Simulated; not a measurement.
Cell A: Si (diamond, Fd-3m), 2 atoms in the cell, k-point mesh 10×10×10 on the run's own vectors.
Space group Fd-3m, origin choice 1 (No. 227); a = b = c = 5.470 Å, α = β = γ = 90.00°

| atom | site | symmetry | x | y | z |
|---|---|---|---|---|---|
| Si | 8a | -43m | 0.0000 | 0.0000 | 0.0000 |
(The calculation used a cell of 2 atoms; values per cell refer to that cell.)

Cell B: B (R-3m), 12 atoms in the cell, k-point mesh 8×8×8 on the run's own vectors.
```cif
data_B36
_chemical_formula_sum 'B36'
_space_group_name_H-M_alt 'R-3m :H'
_space_group_IT_number 166
_space_group_name_Hall '-R 3 2"'
_cell_length_a 4.89836
_cell_length_b 4.89836
_cell_length_c 12.54568
_cell_angle_alpha 90.000
_cell_angle_beta 90.000
_cell_angle_gamma 120.000
loop_
_atom_site_label
_atom_site_type_symbol
_atom_site_symmetry_multiplicity
_atom_site_Wyckoff_symbol
_atom_site_fract_x
_atom_site_fract_y
_atom_site_fract_z
_atom_site_occupancy
B1 B 18 h 0.23747 0.11874 0.10846 1
B2 B 18 h 0.19680 0.39361 0.02423 1
```
(The calculation used a cell of 12 atoms; values per cell refer to that cell.)

Cell C: C (diamond, Fd-3m), 2 atoms in the cell, k-point mesh 16×16×16 on the run's own vectors.
```cif
data_C8
_chemical_formula_sum 'C8'
_space_group_name_H-M_alt 'Fd-3m :1'
_space_group_IT_number 227
_space_group_name_Hall 'F 4d 2 3 -1d'
_cell_length_a 3.57162
_cell_length_b 3.57162
_cell_length_c 3.57162
_cell_angle_alpha 90.000
_cell_angle_beta 90.000
_cell_angle_gamma 90.000
loop_
_atom_site_label
_atom_site_type_symbol
_atom_site_symmetry_multiplicity
_atom_site_Wyckoff_symbol
_atom_site_fract_x
_atom_site_fract_y
_atom_site_fract_z
_atom_site_occupancy
C1 C 8 b 0.50000 0.50000 0.50000 1
```
(The calculation used a cell of 2 atoms; values per cell refer to that cell.)

Plane-wave PAW calculations with the program, its PAW set soft_1, cutoff 500 eV. The structures are at rest with PBE; other levels are single points on them. Neutral cells; Fermi-Dirac smearing of at most 0.05 eV in the solids, energies taken to zero width. The lattices are those relaxed with PBE, so at other levels the solids can be strained. No structure search was made; lower ones may exist. A dispersion term ran beside these levels; it doesn't touch the electrons. Gaps are highest filled to lowest empty Kohn-Sham level on the run's k-point mesh, states of defects and surfaces included; edges off the mesh make the true gap smaller, and under 0.08 eV counts as none; a gap is called direct where the least direct separation is within 0.02 eV of it.

Question: Rank these by band gap (eV) (lowest first), as r2SCAN gives it.

Answer: A (0.80 (indirect)), B (1.56 (indirect)), C (4.34 (indirect))
